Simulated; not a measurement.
L1₂ (Cu3Au-type) Pt3Co, treated with LC-ωPBE (PAW).

Numerical settings: plane-wave cutoff 460 eV, 8×8×8 k mesh, Fermi–Dirac smearing 0.05 eV, spin-polarised with parallel moments, scalar-relativistic PAW data made under PBE.

Pressure at four volumes; x = ln(V/14.342 Å³). One pressure is withheld.

| V (Å³/atom) | x | P (GPa) |
|---|---|---|
| 13.625 | -0.0513 | ? |
| 14.119 | -0.0157 | 4.29 |
| 14.342 | 0.0000 | -0.08 |
| 15.059 | 0.0488 | -11.63 |

Problem. Pass a parabola P(x) through the three rows shown, estimate the bulk modulus and its pressure derivative near zero pressure, and predict the withheld pressure.

Solution. Slopes between the rows: (-0.08 − (4.29))/(0.0000 − (-0.0157)) = -278.34 and (-11.63 − (-0.08))/(0.0488 − (0.0000)) = -236.68 GPa. Their difference over the span 0.0645 is c = 41.66/0.0645 = 645.9 GPa, so P(x) = 4.29 + (-278.34)(x − (-0.0157)) + 645.9 (x − (-0.0157))(x − (0.0000)). At the middle row B = −dP/dx = −[-278.34 + 645.9 × 0.0157] = 268.2 GPa, and B′ = dB/dP = 2c/B = 4.8. At x = -0.0513 the parabola gives 15.38 GPa; the run gives 15.60 GPa. The Birch–Murnaghan fit to the energies at all volumes has B0 = 269 GPa and B′ = 5.1.

Spin–orbit coupling is not included.
